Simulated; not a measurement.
Consider the following.

```xyz
2
Lattice="4.9518 0.0000 0.0000 2.4759 4.2884 0.0000 2.4759 -1.4295 4.2521" Properties=species:S:1:pos:R:3 pbc="T T T"
K      0.0000     0.0000     0.0000
I      2.4759     1.4295     2.1261
```

No spin polarisation.

Method: PBE (plane waves to 420 eV, PAW, without spin-orbit coupling). k-mesh 8×8×8 (Γ-centred); smearing 0.05 eV (Fermi–Dirac).

### Question
Predict the band gap and gap character.

### Answer
* **Band gap**: 3.85 eV
* **Gap character**: direct at Γ

Spin-orbit coupling, missing from the scalar runs, can matter with I. The cells carry an imposed strain or load. No phonon test of stability was made. The cell was made from KI in the rock salt structure (space group Fm-3m, No. 225) by this change: biaxial strain −2.50 %, plane normal [111], relaxed out of plane.

The program is a quantum-chemistry and plane-wave code.
